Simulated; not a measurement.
**Be on the B site + 1 H (zinc-blende BP host)**

These are PBE, PAW (plane waves to 420 eV) values and carry that method's errors. Set-up: 64-site cell; 2×2×2 shifted k-points; start: the B site; H antibonding at the neighbour; finite-size errors of tenths of an eV.

Neighbours after relaxation, in Å: of the Be atom: P 2.00, P 2.02, P 2.02, P 2.06; of the H atom: B 1.29, P 1.51, P 2.02, B 2.45, B 2.45.

The name describes the start; the neighbours show where the atoms ended.

```tsv
charge	moment (μB)	largest move off a lattice site (Å)
0	not spin-polarised	0.25
```

Not the lowest form: the same atoms on another site or from another start ended lower, by 0.61 eV at charge 0.
